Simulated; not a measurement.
Consider PbO2 in the rutile structure (space group P4_2/mnm, No. 136; a = 5.082 Å, c = 3.444 Å). Axes: x, y, z lie along a, b, c of the conventional cell.

Structures relaxed with PBE (PAW, without spin-orbit coupling).

Base:

Simulated powder pattern, Cu Kα1, λ = 1.54056 Å (kinematic, ideal powder, no thermal factors, no anomalous dispersion; the 8 strongest lines at most, above 2 %, up to 2θ = 90°):

| 2θ (°) | I/Imax (%) | hkl |
|---|---|---|
| 24.76 | 100 | (110) |
| 31.35 | 94 | (101) |
| 35.30 | 30 | (200) |
| 47.92 | 73 | (211) |
| 57.28 | 19 | (310) |
| 59.48 | 19 | (112) |
| 60.90 | 21 | (301) |
| 72.39 | 18 | (321) |

After one change:

Simulated powder pattern, Cu Kα1, λ = 1.54056 Å (kinematic, ideal powder, no thermal factors, no anomalous dispersion; the 8 strongest lines at most, above 2 %, up to 2θ = 90°):

```json
[
 {"2θ (°)": "24.76", "I/Imax (%)": "100"},
 {"2θ (°)": "31.09", "I/Imax (%)": "96"},
 {"2θ (°)": "35.30", "I/Imax (%)": "30"},
 {"2θ (°)": "47.74", "I/Imax (%)": "74"},
 {"2θ (°)": "57.28", "I/Imax (%)": "19"},
 {"2θ (°)": "58.85", "I/Imax (%)": "19"},
 {"2θ (°)": "60.74", "I/Imax (%)": "21"},
 {"2θ (°)": "72.25", "I/Imax (%)": "18"}
]
```

**Question.** Which of these changes matches the shifts?
A) uniaxial strain ε_zz = +3.00 %
B) uniaxial strain ε_zz = +1.80 %
C) uniaxial strain ε_zz = +1.20 %
D) uniaxial strain ε_zz = +2.40 %

**Answer.** C, uniaxial strain ε_zz = +1.20 %. Its volume per atom is 15.00 Å³ against 14.82 Å³, and its space group is P4_2/mnm (No. 136).

Stability against distortions was not tested. All final runs are without spin polarisation.
